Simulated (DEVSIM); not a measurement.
System: TiN/SiO2/p-Si capacitor, at 250 K.

```csv
layer (left to right),material,thickness (nm),Na (cm⁻³)
1,SiO2,1.30,-
2,Si,2700,4.6e16
```

Metal gate on the left, work function 4.7 eV. Fixed charge at the semiconductor interface -3.2e10 cm⁻² (in units of +e); no interface traps.

Constants are typed, rounded textbook-type inputs, not results; the design itself was drawn at random and stands for no fabricated device. Values at 300 K; Nc and Nv go as T^1.5, mobilities as T to minus their exponent, the gap by Varshni's rule with the affinity fixed.

| parameter | SiO2 | Si |
|---|---|---|
| gap (eV) | 9 | 1.124 |
| affinity (eV) | 0.9 | 4.05 |
| permittivity | 3.9 | 11.7 |
| Nc (cm⁻³) | - | 2.86e19 |
| Nv (cm⁻³) | - | 3.1e19 |
| Varshni α (eV/K) | - | 0.000473 |
| Varshni β (K) | - | 636 |

Model (solved in DEVSIM): 1D Poisson equation in equilibrium, Boltzmann statistics, complete ionisation; no quantum confinement or tunnelling. Metal contacts follow the ideal Schottky-Mott rule: no Fermi-level pinning, no interface dipoles.

Base results: minimum of the low-frequency capacitance (μF/cm²) 0.0720; capacitance of the dielectric stack (μF/cm²) 2.66; threshold voltage (band bending 2φF) (V) 0.56; flat-band voltage (V) -0.35.

Question: What follows from this one change: interface trap density 0 → 1e+11 cm^-2 eV^-1?

Answer: minimum of the low-frequency capacitance 0.0720 → 0.0866 μF/cm²; capacitance of the dielectric stack little changed (2.66 μF/cm²); threshold voltage (band bending 2φF) little changed (0.57 V); flat-band voltage little changed (-0.35 V).

Question: What follows from this one change: substrate doping 4.6e+16 → 9.2e+16 cm^-3?

Answer: minimum of the low-frequency capacitance 0.0720 → 0.0964 μF/cm²; capacitance of the dielectric stack little changed (2.66 μF/cm²); threshold voltage (band bending 2φF) 0.56 → 0.60 V; flat-band voltage -0.35 → -0.36 V.

Question: What follows from this one change: gate work function 4.7 → 5 eV?

Answer: minimum of the low-frequency capacitance little changed (0.0720 μF/cm²); capacitance of the dielectric stack little changed (2.66 μF/cm²); threshold voltage (band bending 2φF) 0.56 → 0.86 V; flat-band voltage -0.35 → -0.05 V.
